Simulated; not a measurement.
**SrAg2Ge2 (space group I4/mmm, No. 139)**

```yaml
crystal:
  lattice:
    - [-2.20964, 2.20964, 5.33547]
    - [2.20964, -2.20964, 5.33547]
    - [2.20964, 2.20964, -5.33547]
  atoms:
    - { symbol: Sr, position: [0.00000, 0.00000, 0.00000] }
    - { symbol: Ag, position: [0.75000, 0.25000, 0.50000] }
    - { symbol: Ag, position: [0.25000, 0.75000, 0.50000] }
    - { symbol: Ge, position: [0.61529, 0.61529, 0.00000] }
    - { symbol: Ge, position: [0.38471, 0.38471, 0.00000] }
```

Method: PBEsol/PAW, no SOC. Settings: 15×15×15 k-points, 0.05 eV Fermi–Dirac smearing.

- Volume per atom = 20.84 Å³
- Density = 7.15 g/cm³
- Band gap = zero
- Total energy = -5409.127 eV/atom (σ→0; compares only within this code and set-up)

Stability against distortions was not tested. All final runs are without spin polarisation.
